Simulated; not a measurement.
The starting structures come from a database of crystals and need not be the phases stable at ambient conditions.

 Where the default PAW files enter, the runs use the earlier of the program's two default sets.

By PBEsol, the system below comes out a metal.

Consider the following.

```yaml
crystal:
  lattice:
    - [4.00528, 0.00000, 0.00000]
    - [0.00000, 5.01505, 0.00000]
    - [2.00264, 0.00000, 3.46867]
  atoms:
    - { symbol: Co, position: [0.66667, 0.75000, 0.66667] }
    - { symbol: Co, position: [0.33333, 0.25000, 0.33333] }
    - { symbol: Co, position: [0.00000, 0.50000, 0.00000] }
    - { symbol: Co, position: [0.00000, 0.00000, 0.00000] }
    - { symbol: Ge, position: [0.33333, 0.75000, 0.33333] }
    - { symbol: Ge, position: [0.66667, 0.25000, 0.66667] }
```

Space group of this cell: P6_3/mmc. The cell is taken as given; by PBEsol its mean pressure is -9.4 GPa.

Signs of the converged moments at s = 1.00 (0: under 0.4 μB), in the order of the atoms: 0 0 0 0 0 0. The run at s = 0.97 is non-magnetic too, while the one at s = 1.03 ends ferromagnetic, with 2.0 μB per cell.

Computed with PBEsol (plane waves, PAW).

The current runs along the normal of the first two printed vectors; no spin-orbit coupling. Scaled by the factor s: the length along the current (ions clamped). The meshes follow the cell: 18×12×18 and 24×18 across at s = 0.97, 16×12×16 and 24×18 across at s = 1.00, 16×12×16 and 24×18 across at s = 1.03.

```csv
s,mean pressure (GPa),ballistic conductance per area (both spins) (× 10¹⁵ S/m²)
0.97,-2.8,?
1.00,-9.4,0.65
1.03,-13.3,0.77
```

### Question
Take the slope of the ballistic conductance per area (both spins) against ln s from the two given rows, extrapolate to s = 0.97, and say what the run there gives.

### Answer
Slope = (0.77 − 0.65) / ln 1.03 = 4.06 × 10¹⁵ S/m². The line gives 0.65 + (4.06) × ln 0.97 = 0.53 × 10¹⁵ S/m². The run gives 0.67 × 10¹⁵ S/m², 0.14 × 10¹⁵ S/m² over the line, 116 % of the predicted step. The slope joins a non-magnetic row to a ferromagnetic one, so it need not hold between the two non-magnetic cells.
